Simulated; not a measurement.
The parent structure is K2Sn2O3 (space group R-3m, No. 166; a = 6.022 Å, c = 14.089 Å (hexagonal axes)). Axes: x lies along a and z along c of the hexagonal cell.

Now apply this change: biaxial strain −2.09 %, plane normal [001], relaxed out of plane (Cartesian); in-plane vectors clamped, the third vector and the atoms free.

Levels (PAW): PBEsol (420 eV, scalar-relativistic without spin-orbit coupling); PBEsol+SOC (420 eV, noncollinear with spin-orbit coupling).

The geometry is relaxed with PBEsol.

| Quantity | Value |
|---|---|
| PBEsol lowest conduction level above the VBM at special points | Γ 0.87 eV; S₂ 1.52 eV; S₀ 1.52 eV; H₂ 1.60 eV |
| PBEsol valence-band top at Γ | 0.00, -2.05, -2.07 eV |

With PBEsol+SOC at the same geometry, the lowest conduction level above the VBM at special points goes from Γ 0.87 eV; S₂ 1.52 eV; S₀ 1.52 eV; H₂ 1.60 eV to Γ 0.77 eV; S₂ 1.52 eV; S₀ 1.52 eV; H₂ 1.60 eV; the valence-band top at Γ (three highest Kramers pairs, from the VBM) goes from 0.00, -2.05, -2.07 eV to 0.00, -2.05, -2.06 eV; the electron mass comes out as 0.57 mₑ out of plane, 0.16 mₑ in plane (at Γ).

Single points use the geometry relaxed with PBEsol. Differences between runs with and without spin-orbit coupling are approximate. The levels and masses belong to the bands next to the band gap. Effective masses come from finite differences of ±0.01 Å⁻¹. Stability against distortions was not tested.
